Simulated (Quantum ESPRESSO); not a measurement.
# One base run on C (Fd-3m, 2 atoms in the cell) and variants with one or several settings moved

```
CELL_PARAMETERS angstrom
      0.00000     1.81278     1.81278
      1.81278     0.00000     1.81278
      1.81278     1.81278     0.00000
ATOMIC_POSITIONS crystal
  C  0.50000 0.50000 0.50000
  C  0.75000 0.75000 0.75000
```

Base run A: LDA (PZ), GBRV 1.5 ultrasoft (LDA) pseudopotentials run with Quantum ESPRESSO, self-consistent single point.

Its settings: ecutwfc = 40 Ry; ecutrho = 200 Ry; occupations = fixed; potentials = {C: c_lda_v1.2.uspp.F.UPF}; K_POINTS = automatic 13 13 13 0 0 0; nbnd = 10; conv_thr = 1e-11 Ry.

The starting cell comes from a database of computed structures (which also holds hypothetical and non-ambient phases and stackings), without a prior relaxation at this level. Its lattice was rescaled by a random factor within 2.5 % of one. In the base run, with a pressure of about -32 GPa the cell is away from its equilibrium volume at this level.

ΔF is the free energy per atom less that of run A. A dash stands where there is no value to compare (another energy zero or no entropy term, no result, no spin, no clean gap, or a mesh too coarse for one). Absolute energies have different zeros for different potentials, functionals, Hubbard and dispersion terms and are not compared across them.

Run A gave: pressure (GPa) -31.71; gap on the mesh (eV) 4.002; k-points 84; valence electrons 8.

Runs:
- B: conv_thr: 1e-11 Ry → 0.0073 Ry
- C: occupations: fixed → smearing; nbnd: 10 → default; smearing: default → cold; degauss: default → 0.0018375 Ry
- D: K_POINTS: automatic 13 13 13 0 0 0 → automatic 13 13 13 1 1 1
- E: 2 x 2 x 2 supercell, mesh divided and rounded up; nbnd: 10 → 38; K_POINTS: automatic 13 13 13 0 0 0 → automatic 7 7 7 0 0 0
- F: ecutwfc: 40 Ry → 55 Ry; ecutrho: 200 Ry → 440 Ry; pseudopotentials: {C: c_lda_v1.2.uspp.F.UPF} → {C: C.pbe-n-kjpaw_psl.1.0.0.UPF}; input_dft: default → vdw-df2 [vdW-DF2]
- G: K_POINTS: automatic 13 13 13 0 0 0 → automatic 21 21 21 0 0 0
- H: mixing_beta: default → 0.5; mixing_mode: default → TF
- I: ecutwfc: 40 Ry → 55 Ry; ecutrho: 200 Ry → 440 Ry; pseudopotentials: {C: c_lda_v1.2.uspp.F.UPF} → {C: C.pbe-n-kjpaw_psl.1.0.0.UPF}; input_dft: default → pw91 [PW91]
- J: diagonalization: default → cg

### Question
What does run B change against A?

### Answer
The free energy goes up by 1.5 meV/atom, the pressure goes from -31.71 to -29.14 GPa and the gap on the mesh goes from 4.002 to 4.054 eV.

### Question
What does run D change against A?

### Answer
The free energy stays essentially unchanged (within 1 meV/atom), the pressure stays at -31.71 GPa and the gap on the mesh goes from 4.002 to 4.170 eV.

### Question
What does run F change against A?

### Answer
The pressure goes from -31.71 to -7.30 GPa and the gap on the mesh goes from 4.002 to 4.561 eV.

```
run  ΔF (meV/atom)  pressure (GPa)  gap on the mesh (eV)  k-points  valence electrons
---  -------------  --------------  --------------------  --------  -----------------
A             0.00          -31.71                 4.002        84                  8
B             1.46          -29.14                 4.054        84                  8
C             0.00          -31.71                 4.002        84                  8
D             0.01          -31.71                 4.170       231                  8
E             0.02          -31.71                 3.989        20                 64
F                –           -7.30                 4.561        84                  8
G             0.01          -31.71                 3.997       286                  8
H             0.00          -31.71                 4.002        84                  8
I                –          -18.22                 4.090        84                  8
J             0.00          -31.71                 4.002        84                  8
```
